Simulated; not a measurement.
## ZrO2 under a change: biaxial strain +0.35 %, plane normal [001], relaxed out of plane

Take ZrO$_{2}$ (space group Pca2_1, No. 29; a = 5.257 Å, b = 5.050 Å, c = 5.070 Å) as the base. Axes: x, y, z lie along a, b, c of the conventional cell.

The change: tensile biaxial strain of 0.35 % in the plane normal to [001], as in epitaxy on a mismatched substrate; the out-of-plane cell vector and the atoms relax.

All numbers come from plane-wave PAW DFT at the PBEsol level (unnamed code 420 eV), spin-orbit coupling left out. Settings: 5×5×5 k-points, 0.05 eV Fermi–Dirac smearing.

The space group stays Pca2_1 (No. 29) and the shortest interatomic distance increases by 0.006 bohr (3.845 bohr → 3.851 bohr). The energy increases by 0.4 meV/atom and the pressure (mean of the normal stresses, compression positive) drops by 10.17 kbar (-0.1 kbar → -10.2 kbar). The band gap stays 3.86 eV and indirect, from Γ to the mesh point k = (0.2, 0.4, 0.4) along the reciprocal axes of a, b, c in both cells. The smallest direct gap goes up by 0.02 eV (3.97 eV → 3.99 eV) and the width of the top valence band remains 0.83 eV. The valence-band top at Γ (three highest levels, from the VBM) goes from 0.00, -0.11, -0.25 eV to 0.00, -0.12, -0.26 eV and the out-of-plane strain amounts to -0.23 %. The mean in-plane stress (compression positive) comes out as -1.5 GPa.

Cost of the whole job for the changed cell (relaxation, final SCF and bands): around 2.4 core-minutes (rough).

Stability against distortions was not tested. This is not the structure that ZrO2 has at room temperature and ambient pressure.
